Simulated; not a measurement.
The parent structure is ZnCu2SnS4 (space group I-4, No. 82; a = 5.3737 Å, c = 10.7548 Å). Axes: x, y, z lie along a, b, c of the conventional cell.

Method: Kohn–Sham DFT with the PBEsol functional, run with PAW and 420 eV plane waves, without spin-orbit coupling.

It is then changed as follows: tensor shear ε_xz = +0.40 % (engineering shear γ = 0.0080), atoms relaxed at fixed cell.

Question: Predict the stress tensor and what it implies for the stiffness.

Answer: Stress of the strained cell less that of the base (GPa, compression positive):
```
   0.00    0.00   -0.35
   0.00    0.00    0.00
  -0.35    0.00    0.00
```

Then −Δσ/γ with γ = 2ε = 0.0080 gives relaxed-ion elastic constants: C55 ≈ 44 GPa.

No phonon test of stability was made. The final runs are not spin-polarised.
